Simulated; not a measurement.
The parent structure is HgTe in the zinc blende structure (space group F-43m, No. 216; a = 6.4350 Å). Axes: x, y, z lie along the cube axes.

Computed with LDA (plane waves to 420 eV, PAW, without spin-orbit coupling).

For the base:

The pressure is 0.0 GPa.

The change: biaxial strain +0.83 %, plane normal [111], relaxed out of plane (Cartesian); in-plane vectors clamped, the third vector and the atoms free.

### Question
Estimate the effect on the valley order.

### Answer
The valley order (the lowest conduction-band minima on the path, energy above the VBM, named in the base's zone) comes out as Γ 0.02 eV; L along [111] 0.43 eV; L along [1-1-1] 0.60 eV.

### Question
What does the calculation give for the pressure after the change?

### Answer
The pressure (mean of the normal stresses, compression positive) goes from zero to -0.4 GPa.

### Question
Predict the new energy relative to the base.

### Answer
The energy grows by 1.2 meV/atom.

Spin-orbit coupling, missing from the scalar runs, can matter with Hg and Te. No phonon test of stability was made. All final runs are without spin polarisation. The 0.02 eV between the VBM and the Γ minimum is less than the smearing width of 0.05 eV, so it is no firm sign of a gap.

The program is an electronic-structure code.
